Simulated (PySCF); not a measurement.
PySCF 2.14.0, PBE0/def2-svp, cosx_no_pjs: all-trans C6H14 (CCCCCC), 20 atoms. The geometry is a generated start, not checked to be a minimum at this level.

```python
import time
import numpy
from pyscf import lib
from pyscf import gto, scf, dft, mp, cc, sgx
lib.logger.TIMER_LEVEL = 4
t0 = time.perf_counter()

mol = gto.M(
    atom='''
C     -3.17500000     0.43000000     0.00000000
C     -1.90500000    -0.43000000     0.00000000
C     -0.63500000     0.43000000     0.00000000
C      0.63500000    -0.43000000     0.00000000
C      1.90500000     0.43000000     0.00000000
C      3.17500000    -0.43000000     0.00000000
H     -3.17500000     1.06000000     0.88500000
H     -3.17500000     1.06000000    -0.88500000
H     -1.90500000    -1.06000000     0.88500000
H     -1.90500000    -1.06000000    -0.88500000
H     -0.63500000     1.06000000     0.88500000
H     -0.63500000     1.06000000    -0.88500000
H      0.63500000    -1.06000000     0.88500000
H      0.63500000    -1.06000000    -0.88500000
H      1.90500000     1.06000000     0.88500000
H      1.90500000     1.06000000    -0.88500000
H      3.17500000    -1.06000000     0.88500000
H      3.17500000    -1.06000000    -0.88500000
H     -4.07500000    -0.19000000     0.00000000
H      4.07500000     0.19000000     0.00000000
''',
    basis='def2-svp',
    max_memory=4000,
    verbose=4,
)
mf = dft.RKS(mol, xc='pbe0')
mf = sgx.sgx_fit(mf, pjs=False)
mf.with_df.dfj = True
mf.chkfile = None
mf.kernel()
print('SCF converged:', mf.converged)
print('E(SCF) = %.10f' % mf.e_tot)
print('basis functions:', mol.nao_nr())
print('integrals held in memory:', getattr(mf, '_eri', None) is not None)
t1 = time.perf_counter()
print('wall of the SCF part: %.3f s' % (t1 - t0))
print('run ended')
```

```bash
OMP_NUM_THREADS=32 OPENBLAS_NUM_THREADS=1 python -u run.py
```

The program reports basis functions: 154, grid points: 65320.

It runs on a single node (Arm Neoverse V2, 96 cores on 1 socket, no SMT, 1 L3 cache group; 94 cores' worth of CPU time may be used).

On 32 threads, 1 BLAS thread this takes 6.4 s. Each time is the median wall time of two to five repeats, run one at a time on the otherwise empty machine; start-up is included. Unless noted, each process is bound to its own block of adjacent cores. The build: PyPI wheel: OpenMP (GNU), a bundled serial OpenBLAS 0.3.3 under its C layer, NumPy's threaded OpenBLAS held to generic ARMv8 kernels, libcint, Libxc; another build can shift the numbers. Scratch files lie in a memory file system.

### Question
Make this run faster without changing its result beyond 1.0 meV/atom in energy. Keep to 32 cores.

### Answer
This is not unique; one that fits is going from two_electron_scheme = COSX exchange (sgx_fit, pjs=False) with fitted J, aux = chosen by PySCF (default) to two_electron_scheme = density fitting, aux = def2-universal-jfit, one of the fastest of the measured ones that keep the result.

```diff
-mf = sgx.sgx_fit(mf, pjs=False)
-mf.with_df.dfj = True
+mf = mf.density_fit(auxbasis='def2-universal-jfit')
```

Time: 6.4 s to 2.1 s (3.0× as fast). These two results differ by: energy 0.62 meV/atom. The def2-universal-jfit set is made for fitting the Coulomb part alone, and here it fits PBE0's exact exchange too, so this small difference need not carry over to other molecules. Exact four-centre integrals take the same 2.1 s here and have no fitting error; for fitted exchange, def2-universal-jkfit is the set made for it. Others tried: two_electron_scheme = exact four-centre integrals, aux = not set, mf.with_df.grids_level_i = not set, mf.with_df.grids_level_f = not set (2.1 s); two_electron_scheme = exact four-centre integrals, aux = not set, mol.max_memory = 200000 MB, mf.with_df.grids_level_i = not set, mf.with_df.grids_level_f = not set (2.1 s); two_electron_scheme = density fitting, aux = def2-universal-jkfit, mf.with_df.grids_level_i = not set, mf.with_df.grids_level_f = not set (2.3 s); two_electron_scheme = density fitting, aux = chosen by PySCF (default), mf.with_df.grids_level_i = not set, mf.with_df.grids_level_f = not set (2.3 s); two_electron_scheme = density fitting, aux = autoaux, mf.with_df.grids_level_i = not set, mf.with_df.grids_level_f = not set (2.5 s); two_electron_scheme = density fitting of J alone, exact K, aux = chosen by PySCF (default), mf.with_df.grids_level_i = not set, mf.with_df.grids_level_f = not set (2.5 s); two_electron_scheme = COSX exchange (sgx_fit, pjs) with fitted J, aux = chosen by PySCF (default), mf.with_df.grids_level_i = 1, mf.with_df.grids_level_f = 1 (4.1 s); two_electron_scheme = COSX exchange (sgx_fit, pjs) with fitted J, aux = chosen by PySCF (default), mf.with_df.grids_level_i = 2 (default), mf.with_df.grids_level_f = 2 (default) (6.3 s); two_electron_scheme = exact four-centre integrals, aux = not set, mol.max_memory = 500 MB, mf.with_df.grids_level_i = not set, mf.with_df.grids_level_f = not set (7.9 s); two_electron_scheme = COSX exchange (sgx_fit, pjs) with fitted J, aux = chosen by PySCF (default), mf.with_df.grids_level_i = 1, mf.with_df.grids_level_f = 3 (8.0 s); two_electron_scheme = COSX exchange (sgx_fit, pjs) with fitted J, aux = chosen by PySCF (default), mf.with_df.grids_level_i = 1, mf.with_df.grids_level_f = 4 (11 s).
